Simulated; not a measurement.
Consider a 16-atom cell of In(As,Sb) started in the zinc blende structure, site fractions As 0.625, Sb 0.375, short-range order -0.24 among the nearest mixed sites of the first mixed sublattice (0 is random, a negative value favours unlike neighbours), space group P1 at the end. Its start:

```xyz
16
Lattice="0.0017 6.3571 6.3563 6.3563 0.0025 6.3555 6.3551 6.3551 0.0037" Properties=species:S:1:pos:R:3 pbc="T T T"
In     0.0767     0.0755    -0.0815
In     3.0048     3.1943     0.0081
In     3.1086     0.1020     3.2687
In     6.4307     3.0931     3.2691
In     0.1666     3.1705     3.1689
In     2.9811     6.3447     3.1743
In     3.1107     3.1121     6.2736
In     6.5542     6.3496     6.3625
As     1.5939     1.5603     1.5843
Sb     4.8007     4.7781     1.6087
As     4.7696     1.5932     4.7796
As     7.9484     4.7653     4.7255
As     1.5752     4.7577     4.7994
Sb     4.7665     7.9390     4.7844
Sb     4.7479     4.7858     7.9521
As     7.9514     7.9885     7.9445
```

The mixing enthalpy is taken against the end members in the zinc blende type, relaxed in the same cell and mesh.

Methods: PBE (plane waves to 420 eV, PAW); PBE with spin-orbit coupling (plane waves to 420 eV, PAW). Geometries and values that name no level are of the first. Values not marked SOC have no spin–orbit coupling. Its k-point mesh 4×4×4, Fermi–Dirac width 0.01 eV.

```csv
end member,weight,volume per atom (Å³),PBE gap (eV)
InAs,0.625,29.65,0.00
InSb,0.375,36.43,0.00
```

**Question.** Predict the alloy's volume, bond lengths, mixing enthalpy and gap.

**Answer.** 
- volume per atom: 32.13 Å³
- As–In bonds (within 1.22 times the sum of covalent radii): 2.712 Å on average, from 2.693 to 2.727 (20)
- In–Sb bonds (within 1.22 times the sum of covalent radii): 2.825 Å on average, from 2.817 to 2.835 (12)
- mixing enthalpy per site of the mixed sublattice: 43 meV
- departure of the mean lattice parameter from Vegard's line: under 0.15 %, inside the noise of the relaxations
- PBE gap over the mesh and listed points off it: closed or nearly so
- PBE+SOC gap over the mesh and listed points off it: closed or nearly so
